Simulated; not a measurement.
Input and output of a self-consistent single point for KHgF₃ (Cmm2, 5 atoms in the cell) (unnamed code).

Method: LDA (PW92), default PAW files made with PBE (plane waves; the unnamed code).

The change in words: lattice scaled by 0.98; basis.ecutwfc: 30.9 Ry → 74.2 Ry. Reference geometry:
```xyz
5
Lattice="3.1924 -3.1985 0.0000 3.1924 3.1985 0.0000 0.0000 0.0000 4.5108" Properties=species:S:1:pos:R:3 pbc="T T T"
K      0.0000     0.0000     2.3054
Hg     3.1924     0.0000     0.0000
F      1.5962     1.5992     0.0000
F      1.5962    -1.5992     0.0000
F      3.1924     0.0000     2.2554
```

Reference input (self-consistent single point, DFT, LDA (PW92), plane waves, default PAW files made with PBE): basis.ecutwfc = 30.9 Ry; kpoints.mp_grid.grid = 5 5 5; hamiltonian.xc = lda; hamiltonian.pseudopotentials = {kind: paw} (the program's default PAW files); scf.occupations.method = fixed. This run's input differs from it in these lines:

Unnamed-code input:
```diff
@@ -3,5 +3,5 @@
   lattice:
-    - [3.192359, -3.198471, 0.000000]
-    - [3.192359, 3.198471, 0.000000]
-    - [0.000000, 0.000000, 4.510817]
+    - [3.128512, -3.134502, 0.000000]
+    - [3.128512, 3.134502, 0.000000]
+    - [0.000000, 0.000000, 4.420601]
   atoms:
@@ -13,3 +13,3 @@
 basis:
-  ecutwfc: 30.9 Ry
+  ecutwfc: 74.2 Ry
 kpoints:
```

Output (repeated stretches shortened):

```
SCF iter   1: F=—  HF=-17401.174540 eV  |F-HF|=—  |Δ(HF+E_count)|=         —  Δρ=1.76e-2  dr2=1.98e-1  ethr=1.77e-3  ⟨swp⟩=4.9  Hψ=2918  notcnv=0  defer=69
all-band conjugate gradients solve this SCF's bands
preconditioner: auto → Resta (q_TF=auto, 2.489 Å⁻¹)
SCF iter   2: F=—  HF=-17401.122433 eV  |F-HF|=—  |Δ(HF+E_count)|=   5.21e-2  Δρ=5.48e-3  dr2=9.49e-3  ethr=3.96e-4  ⟨swp⟩=2.1  Hψ=1574  notcnv=0  defer=76
   [... lines left out ...]
SCF iter   5: F=—  HF=-17401.119006 eV  |F-HF|=—  |Δ(HF+E_count)|=   9.63e-5  Δρ=1.33e-4  dr2=1.99e-5  ethr=7.94e-7  ⟨swp⟩=3.0  Hψ=1520  notcnv=0  defer=27
SCF iter   6: F=—  HF=-17401.118972 eV  |F-HF|=—  |Δ(HF+E_count)|=   3.36e-5  Δρ=9.47e-5  dr2=5.50e-6  ethr=3.98e-8  ⟨swp⟩=2.0  Hψ=1244  notcnv=0  defer=27
SCF iter   7: F=—  HF=-17401.118971 eV  |F-HF|=—  |Δ(HF+E_count)|=   1.14e-6  Δρ=2.36e-5  dr2=4.53e-7  ethr=1.10e-8  ⟨swp⟩=2.0  Hψ=1303  notcnv=0  defer=27
SCF iter   8: F=-17401.118971 eV  HF=-17401.118971 eV  |F-HF|=1.24e-8  |Δ(HF+E_count)|=   7.68e-8  Δρ=6.13e-6  dr2=4.41e-8  ethr=2.00e-10  ⟨swp⟩=10.0  Hψ=3828  notcnv=0
SCF 1 converged in 8 iterations: F = -17401.118971 eV  dr2 = 4.41e-8
Free energy (F): -17401.118971 eV
Internal energy: -17401.118971 eV  (E = F + TS)
E sigma→0 (E₀):  -17401.118971 eV
Fermi energy:    4.946598 eV
--- Forces (eV/Å), atoms counted from 1 ---
  atom   1  K      0.00000000     0.00000000     0.00645869
  atom   2  Hg     0.00000000     0.00000000     0.03310489
  atom   3  F      0.00000000    -0.00000000    -0.02329429
  atom   4  F      0.00000000    -0.00000000    -0.02329429
  atom   5  F      0.00000000     0.00000000     0.00701252
--- Stress (GPa, compression-positive) ---
        0.431027       0.000000      -0.000000
        0.000000       0.414818       0.000000
       -0.000000       0.000000       0.560723
  P = ⅓ Tr σ = 0.4689 GPa (4.689 kbar)
  The stress holds the Pulay correction. Without it, at fixed plane waves, as pw.x and ABINIT print it: P = 0.4663 GPa
```

The run converged in 8 iterations. Against the reference run the free energy falls by 16.8 meV/atom, the pressure goes from -3.23 to 0.47 GPa, the largest force hardly changes (0.030 to 0.033 eV/Å) and the gap on the mesh goes from 0.556 to 0.515 eV.

The starting cell comes from a database of computed structures (which also holds hypothetical and non-ambient phases and stackings), without a prior relaxation at this level. Its lattice was rescaled by up to half a per cent. One atom was moved a little off its site on purpose. For this run, on top of that: lattice scaled by 0.98. Spin-orbit coupling is off. The unnamed code's pressure includes its estimate of the finite-basis (Pulay) stress.
